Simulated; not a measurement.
**Effect of 3 layers on NaCl**

Base system: NaCl in the rock salt structure (space group Fm-3m, No. 225; a = 5.696 Å). Axes: x, y, z lie along the cube axes.

The change: a free-standing slab of 3 layers (6 atoms, 2 a layer) is cut normal to the z axis, with 15 Å of vacuum and the in-plane cell held at bulk.

Calculations: plane-wave PAW DFT at the PBE level (unnamed code 420 eV), spin-orbit coupling left out, earlier PAW set. Settings: 8×8×1 k-points, 0.05 eV Fermi–Dirac smearing, for the changed cell.

```json
[
 {"quantity": "shortest interatomic distance", "base": "284.8 pm", "changed": "278.8 pm", "shift": "-6.0 pm"},
 {"quantity": "band gap", "base": "5.00 eV", "changed": "4.96 eV", "shift": "-0.04 eV"},
 {"quantity": "gap character", "base": "–", "changed": "direct at Γ", "shift": "–"},
 {"quantity": "valence-band top at Γ (three highest levels, from the VBM)", "base": "0.00, 0.00, 0.00 eV", "changed": "0.00, 0.00, -0.11 eV", "shift": "–"},
 {"quantity": "excess energy per area of both faces (slab less bulk energy over the cell's area: twice a surface energy)", "base": "–", "changed": "0.29 J/m²", "shift": "–"},
 {"quantity": "thickness between the outermost nuclei", "base": "–", "changed": "5.77 Å", "shift": "–"},
 {"quantity": "change of the spacing d12 from its bulk value of 2.848 Å", "base": "–", "changed": "-0.4 %", "shift": "–"}
]
```

Final structure:

```yaml
crystal:
  lattice:
    - [4.02743, 0.00000, 0.00000]
    - [0.00000, 4.02743, 0.00000]
    - [0.00000, 0.00000, 20.69564]
  atoms:
    - { symbol: Cl, position: [0.25000, 0.75000, 0.36048] }
    - { symbol: Na, position: [0.75000, 0.25000, 0.36530] }
    - { symbol: Cl, position: [0.75000, 0.25000, 0.50000] }
    - { symbol: Na, position: [0.25000, 0.75000, 0.50000] }
    - { symbol: Cl, position: [0.25000, 0.75000, 0.63952] }
    - { symbol: Na, position: [0.75000, 0.25000, 0.63470] }
```

Slab and bulk use different k-meshes, which limits the precision of the excess energy. No phonon test of stability was made. Labels are those of the standard path for the cell's own space group.
